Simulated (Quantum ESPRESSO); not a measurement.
# Convergence test for SiO2 (Pnnm, 36 atoms in the cell)

```
CELL_PARAMETERS angstrom
      4.94636     0.00000     0.00000
      0.00000     8.22099     0.00000
      0.00000     0.00000    13.96090
ATOMIC_POSITIONS crystal
  Si 0.38428 0.31800 0.20123
  Si 0.61572 0.68200 0.79877
  Si 0.61572 0.68200 0.20123
  Si 0.38428 0.31800 0.79877
  Si 0.88428 0.18200 0.29877
  Si 0.11572 0.81800 0.70123
  Si 0.11572 0.81800 0.29877
  Si 0.88428 0.18200 0.70123
  Si 0.24743 0.88097 0.50000
  Si 0.75257 0.11903 0.50000
  Si 0.74743 0.61903 0.00000
  Si 0.25257 0.38097 0.00000
  O  0.13217 0.30129 0.27349
  O  0.86783 0.69871 0.72651
  O  0.86783 0.69871 0.27349
  O  0.13217 0.30129 0.72651
  O  0.63217 0.19871 0.22651
  O  0.36783 0.80129 0.77349
  O  0.36783 0.80129 0.22651
  O  0.63217 0.19871 0.77349
  O  0.26937 0.27360 0.09587
  O  0.73063 0.72640 0.90413
  O  0.73063 0.72640 0.09587
  O  0.26937 0.27360 0.90413
  O  0.76937 0.22640 0.40413
  O  0.23063 0.77360 0.59587
  O  0.23063 0.77360 0.40413
  O  0.76937 0.22640 0.59587
  O  0.50000 0.50000 0.20604
  O  0.50000 0.50000 0.79396
  O  0.00000 0.00000 0.29396
  O  0.00000 0.00000 0.70604
  O  0.00000 0.00000 0.50000
  O  0.50000 0.50000 0.00000
  O  0.50000 0.00000 0.50000
  O  0.00000 0.50000 0.00000
```

Level of theory: LDA (PZ), GBRV 1.5 ultrasoft (LDA) pseudopotentials (plane waves; Quantum ESPRESSO).

The starting cell comes from a database of computed structures (which also holds hypothetical and non-ambient phases and stackings), without a prior relaxation at this level. Its lattice was rescaled by a random factor within 2.5 % of one.

Held fixed: ecutwfc = 40 Ry; ecutrho = 200 Ry; occupations = smearing; smearing = fd; degauss = 0.000734986 Ry; potentials = {Si: si_lda_v1.uspp.F.UPF, O: o_lda_v1.2.uspp.F.UPF}; conv_thr = 1e-09 Ry.

ΔF is the free energy per atom less that of the last row (automatic 8 5 3 0 0 0).

The series runs over K_POINTS = automatic 1 1 1 0 0 0; automatic 2 1 1 0 0 0; automatic 2 2 1 0 0 0; automatic 3 2 1 0 0 0; automatic 3 2 2 0 0 0; automatic 4 3 2 0 0 0; automatic 6 4 2 0 0 0; automatic 7 4 3 0 0 0; automatic 8 5 3 0 0 0.

Q: From which setting on does the largest force stay within 0.02 eV/Å of the last one?

A: From K_POINTS = automatic 2 1 1 0 0 0 on; the one before it is off by 0.53 eV/Å. The value it settles on is 0.217 eV/Å at this level of theory and with the other settings as held.

Q: From which setting on does the pressure stay within 0.2 GPa of the last one?

A: From K_POINTS = automatic 2 1 1 0 0 0 on; the one before it is off by 0.36 GPa. The value it settles on is 1.9 GPa at this level of theory and with the other settings as held.

```
K_POINTS               ΔF (meV/atom)  pressure (GPa)  largest force (eV/Å)  gap on the mesh (eV)  k-points  plane waves
---------------------  -------------  --------------  --------------------  --------------------  --------  -----------
automatic 1 1 1 0 0 0           56.9            2.31                 0.750                 5.232         1        16409
automatic 2 1 1 0 0 0            2.8            1.98                 0.213                 5.344         2        16409
automatic 2 2 1 0 0 0           0.77            1.94                 0.215                 5.343         4        16409
automatic 3 2 1 0 0 0           0.07            1.95                 0.216                 5.348         4        16409
automatic 3 2 2 0 0 0           0.04            1.95                 0.217                 5.348         8        16446
automatic 4 3 2 0 0 0           0.00            1.95                 0.217                 5.348        12        16446
automatic 6 4 2 0 0 0           0.00            1.95                 0.217                 5.348        24        16446
automatic 7 4 3 0 0 0           0.00            1.95                 0.217                 5.348        24        16417
automatic 8 5 3 0 0 0           0.00            1.95                 0.217                 5.348        30        16417
```

The gap is read on the k-point mesh of the run and can differ from the gap over the whole zone at this level.
